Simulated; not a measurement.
Base system: BeTe in the zinc blende structure (space group F-43m, No. 216; a = 5.604 Å).

The other end (x = 1) is MgTe in the zinc blende structure (space group F-43m, No. 216): 33.36 Å³/atom, gap 2.35 eV.

Method: plane-wave PAW DFT at the PBEsol level (unnamed code 420 eV), no spin-orbit coupling.

For the base:

The volume per atom is 22.00 Å³ and the band gap is 1.84 eV.

Perturbation: Mg replaces 75.0 % of the Be, ordered in a cell of 8 atoms (starting symmetry Amm2) and fully relaxed.

Tabulated Pauling electronegativity and covalent radius: Be 1.57, 0.96 Å; Mg 1.31, 1.41 Å.

Starting cell:

```xyz
8
Lattice="0.0000 -3.1252 -3.1252 -6.2503 3.1252 -3.1252 6.2503 3.1252 -3.1252" Properties=species:S:1:pos:R:3 pbc="T T T"
Te    -1.5626     1.5626    -4.6878
Te     1.5626     4.6878    -4.6878
Te     1.5626     1.5626    -1.5626
Te     4.6878     1.5626    -4.6878
Mg     0.0000     0.0000     0.0000
Mg     3.1252     0.0000    -3.1252
Be     3.1252     3.1252    -6.2503
Mg     0.0000     3.1252    -3.1252
```

Task: What happens to the volume per atom?

Result: The volume per atom grows by 8.25 Å³, from 22.00 Å³ to 30.25 Å³.

Task: How does this affect the mean first-shell distances?

Result: The mean first-shell distances comes out as Be–Te 2.521 Å (end compound 2.427 Å), Mg–Te 2.766 Å (end compound 2.788 Å).

Task: Predict the new band gap.

Result: The band gap grows by 0.23 eV (1.84 eV → 2.07 eV).

Task: What does the calculation give for the gap character after the change?

Result: The gap character (in this cell's own zone, which can be folded) is direct at Γ.

These are small ordered cells, not random alloys; other orderings at the same x differ. Spin-orbit coupling, missing from the scalar runs, can matter with Te. Whether these cells are dynamically stable was not tested. Labels are those of the standard path for the cell's own space group.
